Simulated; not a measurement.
Input and output of a self-consistent single point for SiSe2 (P1, 6 atoms in the cell) (unnamed code).

Method of the run: PBE (plane waves, PAW; the unnamed code).

The change in words: atoms moved at random. Reference geometry:
```
SiSe2
1.0
   -3.37207     4.77154     2.96496
    3.37207    -4.77154     2.96496
    3.37207     4.77154    -2.96496
Si Se
2 4
Cartesian
  0.00000   0.00000   4.44744
  0.00000   0.00000   1.48248
  1.27646  -1.20586   2.96496
  2.09560   5.97741   0.00000
  1.27646   1.20586   0.00000
  2.09560   3.56568   2.96496
```

Reference input (self-consistent single point, DFT, PBE, plane waves, default PAW files): basis.ecutwfc = 30.9 Ry; kpoints.mp_grid.grid = 3 3 3; hamiltonian.xc = pbe; hamiltonian.pseudopotentials = {kind: paw} (the program's default PAW files); scf.occupations.method = fixed. This run's input differs from it in these lines:

Unnamed-code input:
```diff
@@ -6,8 +6,8 @@
   atoms:
-    - { symbol: Si, position: [0.750000, 0.750000, 0.000000] }
-    - { symbol: Si, position: [0.250000, 0.250000, 0.000000] }
-    - { symbol: Se, position: [0.373640, 0.689270, 0.062910] }
-    - { symbol: Se, position: [0.626360, 0.310730, 0.937090] }
-    - { symbol: Se, position: [0.126360, 0.189270, 0.315630] }
-    - { symbol: Se, position: [0.873640, 0.810730, 0.684370] }
+    - { symbol: Si, position: [0.743378, 0.749519, -0.004488] }
+    - { symbol: Si, position: [0.245039, 0.259489, 0.006098] }
+    - { symbol: Se, position: [0.375162, 0.679092, 0.056740] }
+    - { symbol: Se, position: [0.620057, 0.308542, 0.927462] }
+    - { symbol: Se, position: [0.136574, 0.193682, 0.329323] }
+    - { symbol: Se, position: [0.879791, 0.809676, 0.684865] }
 basis:
```

Output (repeated stretches shortened):

```
SCF iter   1: F=—  HF=-23150.432362 eV  |F-HF|=—  |Δ(HF+E_count)|=         —  Δρ=1.17e-3  dr2=1.94e-3  ethr=1.77e-3  ⟨swp⟩=4.9  Hψ=2119  notcnv=0  defer=83
all-band conjugate gradients solve this SCF's bands
preconditioner: auto → Resta (q_TF=auto, 2.319 Å⁻¹)
SCF iter   2: F=—  HF=-23150.433556 eV  |F-HF|=—  |Δ(HF+E_count)|=   1.19e-3  Δρ=6.10e-4  dr2=4.39e-4  ethr=2.69e-6  ⟨swp⟩=2.1  Hψ=925  notcnv=0  defer=84
SCF iter   3: F=—  HF=-23150.434224 eV  |F-HF|=—  |Δ(HF+E_count)|=   6.69e-4  Δρ=1.55e-4  dr2=4.87e-5  ethr=6.10e-7  ⟨swp⟩=2.0  Hψ=823  notcnv=0  defer=84
SCF iter   4: F=—  HF=-23150.434252 eV  |F-HF|=—  |Δ(HF+E_count)|=   2.77e-5  Δρ=5.50e-5  dr2=6.08e-6  ethr=6.76e-8  ⟨swp⟩=2.0  Hψ=1061  notcnv=0  defer=77
SCF iter   5: F=—  HF=-23150.434261 eV  |F-HF|=—  |Δ(HF+E_count)|=   8.84e-6  Δρ=1.34e-5  dr2=4.54e-7  ethr=8.44e-9  ⟨swp⟩=2.0  Hψ=1075  notcnv=0  defer=80
SCF iter   6: F=-23150.434261 eV  HF=-23150.434261 eV  |F-HF|=1.37e-7  |Δ(HF+E_count)|=   3.72e-7  Δρ=6.38e-6  dr2=8.82e-8  ethr=1.39e-10  ⟨swp⟩=12.3  Hψ=3384  notcnv=0
SCF 1 converged in 6 iterations: F = -23150.434261 eV  dr2 = 8.82e-8
Free energy (F): -23150.434261 eV
Internal energy: -23150.434261 eV  (E = F + TS)
E sigma→0 (E₀):  -23150.434261 eV
Fermi energy:    3.420741 eV
--- Forces (eV/Å), atoms counted from 1 ---
  atom   1  Si    -0.30850303     1.28788655     0.74648569
  atom   2  Si    -0.90487069     1.41776306    -0.75914733
  atom   3  Se     1.60090346    -1.48698347     0.28746625
  atom   4  Se     0.12634950    -0.05670899    -0.15850099
  atom   5  Se    -0.61681682    -0.97815986    -0.14260640
  atom   6  Se     0.10295577    -0.18380192     0.02630501
--- Stress (GPa, compression-positive) ---
        0.932413      -2.191968       0.235038
       -2.191968       0.973689      -0.626207
        0.235038      -0.626207       1.160683
  P = ⅓ Tr σ = 1.0223 GPa (10.223 kbar)
  The stress holds the Pulay correction. Without it, at fixed plane waves, as pw.x and ABINIT print it: P = 1.0128 GPa
```

The run converged in 6 iterations. Against the reference run the free energy rises by 36.1 meV/atom, the pressure goes from 0.54 to 1.02 GPa, the largest force goes from 0.058 to 2.204 eV/Å and the gap on the mesh goes from 2.215 to 2.047 eV.

The starting cell comes from a database of computed structures (which also holds hypothetical and non-ambient phases and stackings), without a prior relaxation at this level. Its lattice was rescaled by a random factor within 2.5 % of one. For this run, on top of that: atoms moved at random. Forces in this geometry exceed 1 eV/Å. The unnamed code's pressure includes its estimate of the finite-basis (Pulay) stress.
